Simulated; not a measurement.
**CsPbCl3: response to strain**

Take CsPbCl₃ in the cubic perovskite structure (space group Pm-3m, No. 221) as the base.

```
CELL_PARAMETERS angstrom
      5.52086     0.00000     0.00000
      0.00000     5.52086     0.00000
      0.00000     0.00000     5.52086
ATOMIC_POSITIONS crystal
  Cs 0.00000 0.00000 0.00000
  Pb 0.50000 0.50000 0.50000
  Cl 0.50000 0.00000 0.50000
  Cl 0.00000 0.50000 0.50000
  Cl 0.50000 0.50000 0.00000
```

Cartesian axes are those of the cell as printed.

Strains are applied to the cell and any free atomic positions relax; under biaxial strain the out-of-plane vector relaxes too.

Method: LDA (PAW, no spin-orbit coupling).

Notes on the quantities. pressure: mean of the normal stresses, compression positive.

```json
[
 {"change": "base", "electron mass": "–", "pressure": "0.00 GPa", "ratio −ε⊥/ε∥": "–"},
 {"change": "biaxial strain +0.50 %, plane normal [111], relaxed out of plane", "electron mass": "0.15 mₑ out of plane, 0.30 mₑ in plane (at R)", "pressure": "-0.07 GPa", "ratio −ε⊥/ε∥": "–"},
 {"change": "biaxial strain +1.00 %, plane normal [111], relaxed out of plane", "electron mass": "0.15 mₑ out of plane, 0.30 mₑ in plane (at R)", "pressure": "-0.14 GPa", "ratio −ε⊥/ε∥": "1.51"},
 {"change": "biaxial strain +1.50 %, plane normal [111], relaxed out of plane", "electron mass": "0.16 mₑ out of plane, 0.30 mₑ in plane (at R)", "pressure": "___", "ratio −ε⊥/ε∥": "1.51"},
 {"change": "biaxial strain +2.00 %, plane normal [111], relaxed out of plane", "electron mass": "0.16 mₑ out of plane, 0.30 mₑ in plane (at R)", "pressure": "___", "ratio −ε⊥/ε∥": "___"},
 {"change": "biaxial strain +2.50 %, plane normal [111], relaxed out of plane", "electron mass": "0.16 mₑ out of plane, 0.30 mₑ in plane (at R)", "pressure": "___", "ratio −ε⊥/ε∥": "1.47"}
]
```

Fill in the withheld entries from the trend.


- biaxial strain +1.50 %, plane normal [111], relaxed out of plane, pressure: -0.21 GPa
- biaxial strain +2.00 %, plane normal [111], relaxed out of plane, pressure: -0.29 GPa
- biaxial strain +2.00 %, plane normal [111], relaxed out of plane, ratio −ε⊥/ε∥: 1.48
- biaxial strain +2.50 %, plane normal [111], relaxed out of plane, pressure: -0.37 GPa

With Pb present, leaving out spin-orbit coupling can change the band edges. The levels and masses belong to the bands next to the band gap. Masses are band curvatures over ±0.01 Å⁻¹ around the edge. Whether these cells are dynamically stable was not tested. Many cubic perovskites are stable only at high temperature; tilts and polar distortions were not tested. This is not the structure that CsPbCl3 has at room temperature and ambient pressure.
